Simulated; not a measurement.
Alloy series in SnSe2

The reference is SnSe2 in the CdI2 type structure (space group P-3m1, No. 164; a = 3.840 Å, c = 6.006 Å; layered, stacked along the Cartesian z axis).

The other end (x = 1) is PtSe2 in the CdI2 type structure (space group P-3m1, No. 164; layered): 19.79 Å³/atom, gap zero.

Pt replaces a fraction x of Sn; each row is one arrangement (x, atoms in the cell, starting space group or random), fully relaxed.

Level of theory: plane-wave PAW DFT at the PBE-D3(BJ) level (unnamed code 420 eV), spin-orbit coupling left out.

Notes on the quantities. mixing energy: to 0.01 eV only: unlike meshes or grids.

```json
[
 {"change": "base", "mixing energy": "–", "volume per atom": "25.57 Å³"},
 {"change": "x(Pt) = 0.5, 6 atoms, P2/m", "mixing energy": "?", "volume per atom": "22.48 Å³"},
 {"change": "x(Pt) = 0.5, 6 atoms, C2/m", "mixing energy": "0.00 eV/atom", "volume per atom": "?"},
 {"change": "x(Pt) = 0.5, 6 atoms, P-3m1", "mixing energy": "?", "volume per atom": "?"}
]
```

Question: Complete the table.

Answer: 
- x(Pt) = 0.5, 6 atoms, P2/m, mixing energy: -0.01 eV/atom
- x(Pt) = 0.5, 6 atoms, C2/m, volume per atom: 22.90 Å³
- x(Pt) = 0.5, 6 atoms, P-3m1, mixing energy: +0.01 eV/atom
- x(Pt) = 0.5, 6 atoms, P-3m1, volume per atom: 22.52 Å³

Each cell is one ordered arrangement of few atoms, which overstates ordering effects compared with a random alloy. Spin-orbit coupling, missing from the scalar runs, can matter with Pt. Stability against distortions was not tested. All final runs are without spin polarisation. PtSe2 kept the CdI2 type structure on relaxing, but its c axis shortened markedly, to 4.82 Å. The zero or small gap of SnPtSe4 and PtSe2 can change with the level of theory.
